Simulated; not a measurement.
The starting structures come from a database of crystals and need not be the phases stable at ambient conditions.

# Evanescent states of TaCuN$_{2}$ (R-3m, not sure to be the ambient phase, 4 atoms a cell, 12.6 Å³ an atom, -4 GPa at this level) along the normal of (100)

Level of theory: r2SCAN (plane waves, PAW).

No gap correction and no spin-orbit coupling; mid-gap values are interpolated between computed energies.

Energies count from the valence-band top; κ is the least over a 10×2 mesh across the current.

```tsv
E (eV)	κ (1/Å)	where
0.03	0.043	off Γ
0.09	0.073	off Γ
0.15	0.092	off Γ
0.21	[?]	off Γ
0.27	[?]	off Γ
0.33	[?]	off Γ
0.39	[?]	off Γ
0.45	[?]	off Γ
0.51	[?]	off Γ
0.57	0.098	off Γ
0.63	0.082	off Γ
0.69	0.055	off Γ
```

Task: Fill in the missing entries.

Result: 
- 0.21, κ (1/Å): 0.107
- 0.27, κ (1/Å): 0.118
- 0.33, κ (1/Å): 0.124
- 0.39, κ (1/Å): 0.121
- 0.45, κ (1/Å): 0.116
- 0.51, κ (1/Å): 0.109
